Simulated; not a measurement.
The starting structures come from a database of crystals and need not be the phases stable at ambient conditions.

Evanescent states of Cs2GeF6 (Fm-3m, not sure to be the ambient phase, 9 atoms a cell, 19.8 Å³ an atom) along the normal of (111)

The numbers are results of PBEsol (plane waves, PAW), not measurements.

The gap is the functional's own, uncorrected, and κ follows it; spin-orbit coupling is left out. Mid-gap values are interpolated between the computed energies.

Energies count from the valence-band top; κ is the least over a 6×6 mesh across the current.

```tsv
E (eV)	κ (1/Å)	where
0.14	0.360	Γ
0.43	0.407	Γ
0.72	0.440	Γ
1.01	0.465	Γ
1.30	0.483	Γ
1.59	___	Γ
1.89	___	Γ
2.17	___	Γ
2.46	___	Γ
2.75	___	Γ
3.04	___	Γ
3.33	___	Γ
3.62	___	Γ
3.92	___	Γ
4.21	___	Γ
4.50	___	Γ
4.79	___	Γ
5.08	0.398	Γ
5.37	0.363	Γ
5.66	0.317	Γ
5.95	0.255	Γ
6.24	0.158	Γ
```

### Question
What belongs in the gaps?

### Answer

- 1.59, κ (1/Å): 0.497
- 1.89, κ (1/Å): 0.506
- 2.17, κ (1/Å): 0.512
- 2.46, κ (1/Å): 0.515
- 2.75, κ (1/Å): 0.515
- 3.04, κ (1/Å): 0.512
- 3.33, κ (1/Å): 0.506
- 3.62, κ (1/Å): 0.498
- 3.92, κ (1/Å): 0.486
- 4.21, κ (1/Å): 0.470
- 4.50, κ (1/Å): 0.451
- 4.79, κ (1/Å): 0.427
